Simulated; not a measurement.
A computed series for SnO: response to strain

Base system: SnO (space group P4/nmm, No. 129; a = 3.8371 Å, c = 4.7588 Å; layered, stacked along the Cartesian z axis).

Strains are applied to the cell and any free atomic positions relax.

Level of theory: PBE-D3(BJ), PAW, 420 eV (no spin-orbit coupling).

Candidates:
(a) isotropic strain +0.60 %
(b) isotropic strain +1.20 %
(c) isotropic strain +1.80 %
(d) isotropic strain +3.00 %

Notes on the quantities. energy relative to the base: free energy F.

Q: Order them by energy relative to the base, highest first.

A: (d) isotropic strain +3.00 % (+20 meV/atom), (c) isotropic strain +1.80 % (+7.5 meV/atom), (b) isotropic strain +1.20 % (+3.4 meV/atom), (a) isotropic strain +0.60 % (+0.9 meV/atom)

Whether these cells are dynamically stable was not tested. All final runs are without spin polarisation.
